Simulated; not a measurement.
```
TaS2
1.0
    3.29239     0.00000     0.00000
   -1.64619     2.85129     0.00000
    0.00000     0.00000     5.73348
Ta S
1 2
Direct
  0.00000   0.00000   0.00000
  0.33333   0.66667   0.26794
  0.66667   0.33333   0.73206
```

The cell was generated from a structure type, relaxed within its symmetry, and need not be the phase found at ambient conditions. In the phonons of one of the study's cells, some bands missed the eigensolver's tolerance. Spin-orbit coupling is not included.

This cell was relaxed within its symmetry with the program, LDA functional, plane-wave PAW. Can a quasi-harmonic thermal-expansion study be run on it?

No: one of the study's cells has modes far below zero and is most likely at no minimum at this level, though too few k-points were not ruled out, nor an effect of the bands that missed the eigensolver's tolerance in this same cell (phonon / k mesh 3×3×2 / 12×12×6, smearing 0.15 eV). The program stopped with this message:

```
vibrations stand at or below zero in cell 6 (0.667 modes a cell, the lowest at -38.8 cm⁻¹): the crystal is at no minimum there, or its k-points are too few: type the crystal that it becomes, another pressure, or a denser kpoints.mp_grid, in a new run
```

Keys are those of the program.
